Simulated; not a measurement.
# Step by step: surface energy of the Li(110) slab, the mean of its two faces

Subject: the surface energy of the Li(110) slab, the mean of its two faces. Reaction: 9 Li (bcc) → cell A.

A: a slab of Li (bcc, Im-3m) cut along (110), 9 atoms, oblique cell of 3.44 × 2.98 Å (8.4 Å²), symmetry Cmmm within 0.02 Å, 19.3 Å thick under 16 Å of vacuum, in-plane vectors held at the crystal's; planes from bottom to top: Li × 9; all atoms within 0.5 Å of the crystal's sites, in a cell too small to show a reconstruction; spin state with PBE: run without spin.

Setting: static, neutral cells (PAW) whose structures rest at the PBE level. The program runs with its default PAW set. Other levels take these structures. The lattices are those relaxed with PBE, so at other levels the solids can be strained, which adds to the spread. A dispersion term (D3(BJ), or D4 for r2SCAN) was computed beside these levels and is taken off wherever the name lacks it.

Total energies of the cells in eV, at zero smearing width. They compare only within one column; the weights balance every element.

| cell | atoms | weight | r2SCAN | RPBE |
|---|---|---|---|---|
| A: Li(110) slab | 9 | +1 | -1845.65753 | -1848.46116 |
| Li (bcc) | 1 | −9 | -205.13236 | -205.43790 |

r2SCAN: (-1845.65753) − 9 × (-205.13236) = 0.5337 eV; dividing by 2 × 8.356 Å² and converting at 16.022 J/m² per eV/Å² gives 0.51 J/m².

RPBE: (-1848.46116) − 9 × (-205.43790) = 0.4800 eV; dividing by 2 × 8.356 Å² and converting at 16.022 J/m² per eV/Å² gives 0.46 J/m².
